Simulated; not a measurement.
Start from TaN in the rock salt structure (space group Fm-3m, No. 225; a = 4.3756 Å).

Now apply this change: hydrostatic tension (pressure −2 GPa).

Levels (PAW): PBEsol (420 eV, spin-orbit coupling left out); r2SCAN (500 eV, no spin-orbit coupling).

The geometry is relaxed with PBEsol.

```
Item                Value
---------------  --------
PBEsol pressure  -2.0 GPa
```

**Question.** What does r2SCAN give at this geometry for the pressure?

**Answer.** The pressure rises by 5.0 GPa (-2.0 GPa → 3.1 GPa).

Single points use the geometry relaxed with PBEsol. Their cutoffs differ, which shifts pressures a little. Load acts through the strain it causes; cell and atoms are relaxed under it. No symmetry-breaking start was tried, so stability is untested. All final runs are without spin polarisation.
